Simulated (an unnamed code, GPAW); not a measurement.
A GPAW input for a self-consistent single point of Hf2Ge (I4/mcm, 6 atoms in the cell) (DFT PBEsol, plane waves, GPAW PAW datasets PBEsol (made by gpaw-setup)):

```python
from ase import Atoms
from ase.units import GPa
from gpaw import GPAW, PW

atoms = Atoms(['Hf', 'Hf', 'Hf', 'Hf', 'Ge', 'Ge'],
              cell=[[-3.258030, 3.258030, 2.620540],
                    [3.258030, -3.258030, 2.620540],
                    [3.258030, 3.258030, -2.620540]],
              scaled_positions=[[0.344240, 0.155760, 0.500000],
                                [0.655760, 0.844240, 0.500000],
                                [0.155760, 0.655760, 0.811520],
                                [0.844240, 0.344240, 0.188480],
                                [0.250000, 0.250000, 0.000000],
                                [0.750000, 0.750000, 0.000000]],
              pbc=True)

calc = GPAW(mode=PW(600),
            xc='PBEsol',
            kpts=(5, 5, 5),
            occupations={'name': 'methfessel-paxton', 'width': 0.1, 'order': 0},
            nbands=-12,
            symmetry={'symmorphic': False, 'tolerance': 0.0005},
            maxiter=120)

atoms.calc = calc

energy = atoms.get_potential_energy()
print('Energy (eV):', round(energy, 6))
forces = atoms.get_forces()
print('Forces (eV/Ang):')
print(forces.round(5))
stress = atoms.get_stress()
print('Stress (GPa, Voigt):', (stress / GPa).round(4))
```

**Question.** Write the same calculation as an input for the unnamed code.

**Answer.** One input that does it (others would too):

Unnamed-code input:
```yaml
# Hf2Ge
crystal:
  lattice:
    - [-3.25803000, 3.25803000, 2.62054000]
    - [3.25803000, -3.25803000, 2.62054000]
    - [3.25803000, 3.25803000, -2.62054000]
  atoms:
    - { symbol: Hf, position_ang: [1.01494151, 2.24308849, 0.00000000] }
    - { symbol: Hf, position_ang: [2.24308849, 1.01494151, 2.62054000] }
    - { symbol: Hf, position_ang: [4.27297151, 1.01494151, 0.00000000] }
    - { symbol: Hf, position_ang: [-1.01494151, 2.24308849, 2.62054000] }
    - { symbol: Ge, position_ang: [0.00000000, 0.00000000, 1.31027000] }
    - { symbol: Ge, position_ang: [-0.00000000, 0.00000000, 3.93081000] }
kpoints:
  mp_grid:
    grid: [5, 5, 5]
hamiltonian:
  xc: pbesol
  pseudopotentials:
    paw: { folder: ./paw }
    kind: paw
scf:
  occupations:
    method: gaussian
    width: 0.1
output:
  forces: true
  eigenvalues: true
  stress: true
```

Basis, cutoffs, solver keys and any potentials are the target program's own. This input uses DFT, PBEsol, plane waves, PAW files made with PBE.

The starting cell comes from a database of computed structures (which also holds hypothetical and non-ambient phases and stackings), without a prior relaxation at this level. Its lattice was rescaled by a random factor within 2.5 % of one.
